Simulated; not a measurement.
Base system: AlAs in the zinc blende structure (space group F-43m, No. 216).

```yaml
crystal:
  lattice:
    - [0.00000, 2.83733, 2.83733]
    - [2.83733, 0.00000, 2.83733]
    - [2.83733, 2.83733, 0.00000]
  atoms:
    - { symbol: As, position: [0.75000, 0.75000, 0.75000] }
    - { symbol: Al, position: [0.00000, 0.00000, 0.00000] }
```

The other end (x = 1) is GaAs in the zinc blende structure (space group F-43m, No. 216): 22.65 Å³/atom, gap 0.42 eV.

The values are results of PBEsol, without spin-orbit coupling, not measurements.

Base values:

| Quantity | Result |
|---|---|
| Hole mass | 0.11, 0.48, 0.48 mₑ (at Γ) |
| Band gap | 1.34 eV |
| Electron mass | 0.87 mₑ along k, 0.24 mₑ across (at X) |

It is then changed as follows: Ga replaces 25.0 % of the Al, ordered in a cell of 8 atoms (starting symmetry P-43m) and fully relaxed.

Tabulated Pauling electronegativity and covalent radius: Al 1.61, 1.21 Å; Ga 1.81, 1.22 Å.

Starting cell:

```xyz
8
Lattice="-5.6707 0.0000 0.0000 0.0000 -5.6707 0.0000 0.0000 0.0000 5.6707" Properties=species:S:1:pos:R:3 pbc="T T T"
As    -1.4177    -1.4177     4.2531
As    -4.2531    -1.4177     1.4177
As    -1.4177    -4.2531     1.4177
As    -4.2531    -4.2531     4.2531
Al     0.0000     0.0000     0.0000
Al    -2.8354    -5.6707     2.8354
Ga    -5.6707    -2.8354     2.8354
Al    -2.8354    -2.8354     0.0000
```

**Question.** Estimate the effect on the gap character.

**Answer.** The gap character (in this cell's own zone, which can be folded) comes out as indirect, Γ → R.

**Question.** Estimate the effect on the hole mass.

**Answer.** The hole mass (degenerate bands, along [100]) goes from 0.11, 0.48, 0.48 mₑ (at Γ) to 0.090, 0.46, 0.46 mₑ (at Γ).

**Question.** How does this affect the mean first-shell distances?

**Answer.** The mean first-shell distances amounts to Al–As 2.455 Å (end compound 2.457 Å), Ga–As 2.457 Å (end compound 2.450 Å).

**Question.** What happens to the band gap?

**Answer.** The band gap decreases by 0.28 eV to 1.06 eV.

**Question.** What happens to the electron mass?

**Answer.** The electron mass changes from 0.87 mₑ along k, 0.24 mₑ across (at X) to 0.14 mₑ (at R).

These are small ordered cells, not random alloys; other orderings at the same x differ. Effective masses come from finite differences of ±0.01 Å⁻¹. Along k means along the line from Γ to the band edge. Stability against distortions was not tested. k-point labels follow each cell's own Brillouin zone.
